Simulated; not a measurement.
Cell and atoms of amorphous Al36O52 on rock-salt TiN (111): The frame is taken from a snapshot of dynamics held at 300 K (mean kinetic temperature of the stretch 334 K), run with the CHGNet potential and a short-range wall. O and N atoms were pushed apart under 1.9 Å during the dynamics, to hinder bonds among them. The film was packed at a set density and make-up, and crystal atoms are held in the hot stages. The stretch lasted under a few ps.

```yaml
crystal:
  lattice:
    - [9.00904, 0.00000, 0.00000]
    - [0.00000, 10.40274, 0.00000]
    - [0.00000, 0.00000, 19.19039]
  atoms:
    - { symbol: N, position: [0.16379, 0.08470, 0.02149] }
    - { symbol: N, position: [0.98359, 0.32963, 0.01502] }
    - { symbol: N, position: [0.17502, 0.57465, 0.01133] }
    - { symbol: N, position: [0.98744, 0.81924, 0.02146] }
    - { symbol: N, position: [0.51794, 0.07398, 0.01851] }
    - { symbol: N, position: [0.33349, 0.33984, 0.02106] }
    - { symbol: N, position: [0.49805, 0.57455, 0.01208] }
    - { symbol: N, position: [0.31131, 0.82077, 0.99211] }
    - { symbol: N, position: [0.83138, 0.08729, 0.01195] }
    - { symbol: N, position: [0.67302, 0.34035, 0.00751] }
    - { symbol: N, position: [0.82025, 0.58792, 0.00429] }
    - { symbol: N, position: [0.65064, 0.82378, 0.01542] }
    - { symbol: N, position: [0.00000, 0.00000, 0.14340] }
    - { symbol: N, position: [0.16667, 0.25000, 0.14340] }
    - { symbol: N, position: [0.00000, 0.50000, 0.14340] }
    - { symbol: N, position: [0.16667, 0.75000, 0.14340] }
    - { symbol: N, position: [0.33333, 0.00000, 0.14340] }
    - { symbol: N, position: [0.50000, 0.25000, 0.14340] }
    - { symbol: N, position: [0.33333, 0.50000, 0.14340] }
    - { symbol: N, position: [0.50000, 0.75000, 0.14340] }
    - { symbol: N, position: [0.66666, 0.00000, 0.14340] }
    - { symbol: N, position: [0.83333, 0.25000, 0.14340] }
    - { symbol: N, position: [0.66666, 0.50000, 0.14340] }
    - { symbol: N, position: [0.83333, 0.75000, 0.14340] }
    - { symbol: N, position: [0.17165, 0.42125, 0.26819] }
    - { symbol: N, position: [0.00628, 0.16316, 0.27169] }
    - { symbol: N, position: [0.17616, 0.93163, 0.28052] }
    - { symbol: N, position: [0.00675, 0.66860, 0.27241] }
    - { symbol: N, position: [0.51002, 0.41976, 0.27403] }
    - { symbol: N, position: [0.33638, 0.16987, 0.27569] }
    - { symbol: N, position: [0.51065, 0.91446, 0.26631] }
    - { symbol: N, position: [0.32438, 0.66340, 0.26962] }
    - { symbol: N, position: [0.84297, 0.41229, 0.26937] }
    - { symbol: N, position: [0.66493, 0.16346, 0.27770] }
    - { symbol: N, position: [0.84126, 0.92152, 0.27163] }
    - { symbol: N, position: [0.66635, 0.66347, 0.26938] }
    - { symbol: Ti, position: [0.00538, 0.17074, 0.07441] }
    - { symbol: Ti, position: [0.17301, 0.40401, 0.07734] }
    - { symbol: Ti, position: [0.00421, 0.66173, 0.07958] }
    - { symbol: Ti, position: [0.16971, 0.91568, 0.07548] }
    - { symbol: Ti, position: [0.33760, 0.16626, 0.06937] }
    - { symbol: Ti, position: [0.50936, 0.40570, 0.07299] }
    - { symbol: Ti, position: [0.31447, 0.65885, 0.08001] }
    - { symbol: Ti, position: [0.50240, 0.92577, 0.08217] }
    - { symbol: Ti, position: [0.66495, 0.16973, 0.07873] }
    - { symbol: Ti, position: [0.82953, 0.41836, 0.08838] }
    - { symbol: Ti, position: [0.67001, 0.66403, 0.08420] }
    - { symbol: Ti, position: [0.85192, 0.93766, 0.08139] }
    - { symbol: Ti, position: [0.16667, 0.08333, 0.20729] }
    - { symbol: Ti, position: [0.00000, 0.33333, 0.20729] }
    - { symbol: Ti, position: [0.16667, 0.58334, 0.20729] }
    - { symbol: Ti, position: [0.00000, 0.83334, 0.20729] }
    - { symbol: Ti, position: [0.50000, 0.08333, 0.20729] }
    - { symbol: Ti, position: [0.33333, 0.33333, 0.20729] }
    - { symbol: Ti, position: [0.50000, 0.58334, 0.20729] }
    - { symbol: Ti, position: [0.33333, 0.83334, 0.20729] }
    - { symbol: Ti, position: [0.83333, 0.08333, 0.20729] }
    - { symbol: Ti, position: [0.66666, 0.33333, 0.20729] }
    - { symbol: Ti, position: [0.83333, 0.58334, 0.20729] }
    - { symbol: Ti, position: [0.66666, 0.83334, 0.20729] }
    - { symbol: Ti, position: [0.00004, 0.00305, 0.33407] }
    - { symbol: Ti, position: [0.16402, 0.24849, 0.32743] }
    - { symbol: Ti, position: [0.01533, 0.50025, 0.32673] }
    - { symbol: Ti, position: [0.17018, 0.77008, 0.32989] }
    - { symbol: Ti, position: [0.33747, 0.01616, 0.33675] }
    - { symbol: Ti, position: [0.51714, 0.25554, 0.33774] }
    - { symbol: Ti, position: [0.37086, 0.50419, 0.33339] }
    - { symbol: Ti, position: [0.50684, 0.75840, 0.32625] }
    - { symbol: Ti, position: [0.68701, 0.99313, 0.33408] }
    - { symbol: Ti, position: [0.85182, 0.25106, 0.32858] }
    - { symbol: Ti, position: [0.69688, 0.49989, 0.32845] }
    - { symbol: Ti, position: [0.82996, 0.74946, 0.33065] }
    - { symbol: Al, position: [0.68294, 0.00274, 0.95904] }
    - { symbol: Al, position: [0.30063, 0.30041, 0.71995] }
    - { symbol: Al, position: [0.65956, 0.49672, 0.95021] }
    - { symbol: Al, position: [0.78151, 0.15773, 0.82561] }
    - { symbol: Al, position: [0.54429, 0.41343, 0.79929] }
    - { symbol: Al, position: [0.99780, 0.72705, 0.72501] }
    - { symbol: Al, position: [0.13730, 0.74658, 0.95285] }
    - { symbol: Al, position: [0.80347, 0.98376, 0.69354] }
    - { symbol: Al, position: [0.31970, 0.34478, 0.58637] }
    - { symbol: Al, position: [0.99267, 0.62856, 0.46252] }
    - { symbol: Al, position: [0.64296, 0.07434, 0.48354] }
    - { symbol: Al, position: [0.83823, 0.41862, 0.80625] }
    - { symbol: Al, position: [0.98603, 0.49241, 0.96409] }
    - { symbol: Al, position: [0.43317, 0.12699, 0.84919] }
    - { symbol: Al, position: [0.13360, 0.52331, 0.83110] }
    - { symbol: Al, position: [0.35513, 0.64526, 0.72848] }
    - { symbol: Al, position: [0.14035, 0.03791, 0.70771] }
    - { symbol: Al, position: [0.94467, 0.92325, 0.48030] }
    - { symbol: Al, position: [0.46266, 0.61079, 0.56814] }
    - { symbol: Al, position: [0.02668, 0.45372, 0.61583] }
    - { symbol: Al, position: [0.16327, 0.10488, 0.49447] }
    - { symbol: Al, position: [0.17964, 0.41264, 0.46087] }
    - { symbol: Al, position: [0.67156, 0.69681, 0.80781] }
    - { symbol: Al, position: [0.21992, 0.00318, 0.94039] }
    - { symbol: Al, position: [0.81117, 0.75085, 0.96524] }
    - { symbol: Al, position: [0.88094, 0.17293, 0.58612] }
    - { symbol: Al, position: [0.38076, 0.88484, 0.48330] }
    - { symbol: Al, position: [0.63787, 0.66148, 0.46185] }
    - { symbol: Al, position: [0.93322, 0.88868, 0.83449] }
    - { symbol: Al, position: [0.84282, 0.25179, 0.95456] }
    - { symbol: Al, position: [0.12546, 0.24748, 0.84380] }
    - { symbol: Al, position: [0.49664, 0.73043, 0.96644] }
    - { symbol: Al, position: [0.48868, 0.08054, 0.61615] }
    - { symbol: Al, position: [0.83519, 0.70501, 0.59761] }
    - { symbol: Al, position: [0.33837, 0.46678, 0.95035] }
    - { symbol: Al, position: [0.45260, 0.92299, 0.73531] }
    - { symbol: O, position: [0.97085, 0.08207, 0.51686] }
    - { symbol: O, position: [0.34866, 0.85174, 0.38379] }
    - { symbol: O, position: [0.67144, 0.63476, 0.56161] }
    - { symbol: O, position: [0.15882, 0.18363, 0.75381] }
    - { symbol: O, position: [0.52716, 0.10458, 0.40485] }
    - { symbol: O, position: [0.44607, 0.72940, 0.49731] }
    - { symbol: O, position: [0.59790, 0.00123, 0.68302] }
    - { symbol: O, position: [0.79234, 0.89020, 0.90712] }
    - { symbol: O, position: [0.05839, 0.51120, 0.51925] }
    - { symbol: O, position: [0.82740, 0.40708, 0.90352] }
    - { symbol: O, position: [0.53270, 0.56507, 0.39902] }
    - { symbol: O, position: [0.35791, 0.47445, 0.53524] }
    - { symbol: O, position: [0.06206, 0.89161, 0.75097] }
    - { symbol: O, position: [0.49803, 0.99685, 0.53310] }
    - { symbol: O, position: [0.67996, 0.15027, 0.56505] }
    - { symbol: O, position: [0.64563, 0.66394, 0.90350] }
    - { symbol: O, position: [0.38355, 0.47602, 0.74901] }
    - { symbol: O, position: [0.25478, 0.15273, 0.88878] }
    - { symbol: O, position: [0.17090, 0.64373, 0.76201] }
    - { symbol: O, position: [0.96669, 0.61176, 0.64999] }
    - { symbol: O, position: [0.62865, 0.10751, 0.88398] }
    - { symbol: O, position: [0.92065, 0.76961, 0.51943] }
    - { symbol: O, position: [0.81590, 0.00835, 0.78351] }
    - { symbol: O, position: [0.43250, 0.26206, 0.79020] }
    - { symbol: O, position: [0.91263, 0.32663, 0.61442] }
    - { symbol: O, position: [0.01652, 0.84335, 0.40457] }
    - { symbol: O, position: [0.85943, 0.73872, 0.80025] }
    - { symbol: O, position: [0.93907, 0.18398, 0.87581] }
    - { symbol: O, position: [0.95417, 0.07641, 0.65740] }
    - { symbol: O, position: [0.16745, 0.10350, 0.39968] }
    - { symbol: O, position: [0.03208, 0.40504, 0.79182] }
    - { symbol: O, position: [0.14638, 0.58921, 0.40478] }
    - { symbol: O, position: [0.71944, 0.29166, 0.78406] }
    - { symbol: O, position: [0.50135, 0.44436, 0.89413] }
    - { symbol: O, position: [0.78252, 0.98837, 0.43623] }
    - { symbol: O, position: [0.21852, 0.25939, 0.51605] }
    - { symbol: O, position: [0.39347, 0.98631, 0.81268] }
    - { symbol: O, position: [0.82696, 0.81882, 0.66430] }
    - { symbol: O, position: [0.32346, 0.35956, 0.39120] }
    - { symbol: O, position: [0.69270, 0.53124, 0.78122] }
    - { symbol: O, position: [0.42249, 0.23826, 0.64399] }
    - { symbol: O, position: [0.19829, 0.39310, 0.65296] }
    - { symbol: O, position: [0.66007, 0.80325, 0.39477] }
    - { symbol: O, position: [0.19347, 0.40416, 0.89851] }
    - { symbol: O, position: [0.52068, 0.76193, 0.76002] }
    - { symbol: O, position: [0.09521, 0.90158, 0.89847] }
    - { symbol: O, position: [0.39111, 0.67419, 0.64119] }
    - { symbol: O, position: [0.81428, 0.60127, 0.42471] }
    - { symbol: O, position: [0.31942, 0.98853, 0.67352] }
    - { symbol: O, position: [0.04892, 0.62207, 0.89636] }
    - { symbol: O, position: [0.03550, 0.34738, 0.39893] }
    - { symbol: O, position: [0.19910, 0.94630, 0.51153] }
```

The numbers are results of PBE, scalar-relativistic without spin-orbit coupling (plane waves to 420 eV, PAW), not measurements. Sampling: a 2×2×1 Γ-centred mesh; Fermi-Dirac width 0.1 eV; no spin polarisation.

Task: What static pressure (without the ions' kinetic part) does the frame have on this sampling and cutoff?

Result: -1.37 GPa

Task: List the forces that the calculation returns.

Result: 
| atom | Fx | Fy | Fz |
|---|---|---|---|
| N1 | 0.67 | -0.95 | -0.21 |
| N2 | 0.83 | 1.47 | -0.04 |
| N3 | -0.90 | -0.06 | -0.12 |
| N4 | 0.37 | -0.36 | -1.11 |
| N5 | -0.78 | -0.18 | -0.34 |
| N6 | 0.46 | -0.61 | -0.05 |
| N7 | -0.59 | 0.00 | 0.33 |
| N8 | 0.98 | 0.60 | -0.33 |
| N9 | -0.16 | 0.79 | 0.01 |
| N10 | 0.12 | -0.65 | 1.75 |
| N11 | 1.09 | -0.87 | 1.10 |
| N12 | -0.33 | 0.83 | 0.06 |
| N13 | 1.09 | 0.65 | 0.18 |
| N14 | 0.47 | -0.43 | -0.71 |
| N15 | 0.24 | -0.30 | -0.17 |
| N16 | -0.14 | 0.22 | -0.22 |
| N17 | 0.16 | 0.34 | -0.55 |
| N18 | 0.01 | -0.04 | -0.47 |
| N19 | 0.01 | -0.20 | -0.39 |
| N20 | -0.17 | -0.19 | -0.47 |
| N21 | 0.33 | 0.13 | -0.35 |
| N22 | 0.08 | -0.05 | -0.26 |
| N23 | -0.50 | -0.08 | 0.01 |
| N24 | 0.25 | 0.28 | -0.18 |
| N25 | 0.26 | -0.38 | 0.68 |
| N26 | -0.57 | 0.33 | -0.61 |
| N27 | -0.61 | -0.55 | -1.99 |
| N28 | -0.24 | 0.38 | 0.26 |
| N29 | 0.46 | -0.44 | -0.30 |
| N30 | 0.81 | 0.72 | -0.79 |
| N31 | -0.83 | 1.33 | 1.52 |
| N32 | 1.40 | 0.73 | 1.30 |
| N33 | 0.33 | -0.04 | 0.27 |
| N34 | 0.95 | 0.42 | -0.46 |
| N35 | -0.12 | -1.10 | -0.27 |
| N36 | 0.62 | 0.27 | 0.25 |
| Ti37 | 0.00 | -0.31 | 0.39 |
| Ti38 | -0.77 | 0.54 | 0.68 |
| Ti39 | -0.29 | 0.32 | 1.34 |
| Ti40 | -0.59 | -0.25 | 1.31 |
| Ti41 | 0.43 | 0.06 | 0.67 |
| Ti42 | -0.09 | 0.28 | 0.68 |
| Ti43 | 1.00 | -0.20 | 0.61 |
| Ti44 | 0.05 | -0.54 | 0.15 |
| Ti45 | -0.30 | 0.40 | 0.08 |
| Ti46 | 0.37 | -0.93 | -1.16 |
| Ti47 | -0.59 | 0.13 | 0.66 |
| Ti48 | -1.45 | -1.92 | -0.65 |
| Ti49 | 0.09 | -0.11 | -0.47 |
| Ti50 | 0.15 | 0.03 | -0.37 |
| Ti51 | -0.15 | 0.31 | -0.53 |
| Ti52 | 0.01 | -0.49 | 0.12 |
| Ti53 | 0.04 | 0.11 | 0.09 |
| Ti54 | 0.17 | -0.04 | -0.18 |
| Ti55 | 0.16 | 0.20 | -0.49 |
| Ti56 | -0.03 | -0.22 | -0.33 |
| Ti57 | -0.12 | 0.63 | 0.56 |
| Ti58 | -0.09 | -0.04 | 0.22 |
| Ti59 | 0.48 | 0.19 | 0.17 |
| Ti60 | 0.93 | -0.34 | -0.24 |
| Ti61 | 0.56 | 0.04 | 0.18 |
| Ti62 | 0.72 | 1.25 | 1.19 |
| Ti63 | 0.02 | -0.59 | 0.02 |
| Ti64 | 0.21 | -1.57 | 0.70 |
| Ti65 | 0.43 | 0.38 | -0.68 |
| Ti66 | -0.58 | -0.37 | -0.31 |
| Ti67 | -1.28 | 0.56 | 0.21 |
| Ti68 | -0.43 | -1.12 | -0.30 |
| Ti69 | -1.37 | 0.55 | 0.93 |
| Ti70 | -0.82 | 0.40 | 0.34 |
| Ti71 | -1.97 | 0.46 | 1.36 |
| Ti72 | 0.22 | 0.18 | -0.05 |
| Al73 | -0.64 | -0.10 | 0.17 |
| Al74 | 1.11 | 0.50 | 0.36 |
| Al75 | -0.32 | -0.48 | 0.34 |
| Al76 | -1.57 | -2.84 | -0.13 |
| Al77 | -1.71 | -1.19 | 0.68 |
| Al78 | -0.41 | 0.82 | -0.20 |
| Al79 | -0.33 | 0.30 | 0.13 |
| Al80 | -0.55 | -1.59 | -0.54 |
| Al81 | 0.00 | -1.33 | -0.89 |
| Al82 | -0.16 | 1.57 | 0.40 |
| Al83 | -0.53 | 0.21 | -0.84 |
| Al84 | -0.07 | 0.35 | 0.56 |
| Al85 | 0.73 | -0.04 | -0.30 |
| Al86 | 1.04 | 1.86 | 0.11 |
| Al87 | 1.52 | 1.74 | 0.51 |
| Al88 | 1.16 | -1.02 | -0.97 |
| Al89 | -1.09 | -1.68 | -0.01 |
| Al90 | 0.46 | -0.25 | -0.19 |
| Al91 | -0.66 | 1.07 | -0.92 |
| Al92 | 0.52 | 1.19 | -0.80 |
| Al93 | -0.76 | 0.29 | -1.32 |
| Al94 | 0.63 | -0.13 | -0.56 |
| Al95 | -0.03 | -0.80 | 1.02 |
| Al96 | -0.04 | 0.75 | -0.06 |
| Al97 | -0.24 | 1.47 | -0.47 |
| Al98 | -0.55 | 0.32 | -0.08 |
| Al99 | -1.56 | -0.36 | 0.23 |
| Al100 | -0.51 | 1.06 | -0.93 |
| Al101 | 0.35 | 1.17 | 0.71 |
| Al102 | -0.13 | 0.22 | 2.18 |
| Al103 | -0.82 | 0.51 | 0.62 |
| Al104 | -0.08 | 0.78 | -0.34 |
| Al105 | 0.93 | -0.28 | 0.78 |
| Al106 | -0.12 | 0.42 | 0.07 |
| Al107 | 0.93 | -0.28 | 1.38 |
| Al108 | 0.74 | 0.24 | -0.26 |
| O109 | 0.02 | 0.89 | 0.75 |
| O110 | 0.12 | -0.42 | 2.80 |
| O111 | -0.66 | -0.61 | -1.13 |
| O112 | 0.38 | 0.94 | 0.18 |
| O113 | 0.00 | -0.45 | 0.33 |
| O114 | 1.15 | -0.81 | 0.62 |
| O115 | 0.89 | 0.13 | 0.08 |
| O116 | 0.92 | -0.39 | -1.21 |
| O117 | -0.12 | -1.39 | 2.20 |
| O118 | 0.36 | 1.60 | -1.49 |
| O119 | -0.15 | 0.30 | -0.57 |
| O120 | 1.33 | 0.72 | -0.14 |
| O121 | 0.16 | 0.22 | -0.42 |
| O122 | -1.32 | -0.94 | -0.62 |
| O123 | 1.47 | 0.24 | 0.37 |
| O124 | 0.09 | 1.06 | -1.13 |
| O125 | 0.70 | 0.23 | 0.41 |
| O126 | 0.68 | -1.54 | 1.00 |
| O127 | -0.96 | 0.38 | 0.18 |
| O128 | 0.03 | -0.55 | 0.18 |
| O129 | 0.00 | 0.88 | -0.26 |
| O130 | 0.03 | -1.13 | 1.04 |
| O131 | 0.37 | 0.47 | 0.47 |
| O132 | -0.02 | -0.32 | 0.17 |
| O133 | -0.59 | -0.27 | -0.43 |
| O134 | -0.10 | -0.32 | -1.59 |
| O135 | 1.17 | -0.12 | -1.05 |
| O136 | 1.06 | 0.64 | -0.02 |
| O137 | -0.06 | -0.51 | 0.33 |
| O138 | 0.28 | -0.59 | -0.39 |
| O139 | -1.40 | -0.87 | -0.58 |
| O140 | -0.17 | -0.05 | -0.43 |
| O141 | -0.12 | 1.04 | -0.50 |
| O142 | 0.52 | -0.32 | -1.47 |
| O143 | 0.07 | 1.10 | 0.80 |
| O144 | 0.46 | 0.99 | 1.21 |
| O145 | 0.13 | -1.61 | -0.33 |
| O146 | 0.47 | 0.59 | 0.44 |
| O147 | 0.04 | -0.47 | 0.68 |
| O148 | 0.17 | -0.41 | 0.12 |
| O149 | -1.03 | 0.33 | -0.80 |
| O150 | -0.45 | -0.10 | -0.02 |
| O151 | -0.46 | -0.40 | 0.34 |
| O152 | -1.35 | -0.10 | -2.53 |
| O153 | -1.43 | -0.49 | 0.01 |
| O154 | -0.57 | -1.27 | -1.37 |
| O155 | -0.67 | 0.10 | 1.44 |
| O156 | 0.58 | -0.34 | -1.06 |
| O157 | -0.39 | 0.44 | -0.56 |
| O158 | -0.83 | 0.12 | -0.10 |
| O159 | -0.72 | 0.01 | -0.51 |
| O160 | 1.52 | -1.11 | -0.17 |
(forces in eV/Å)
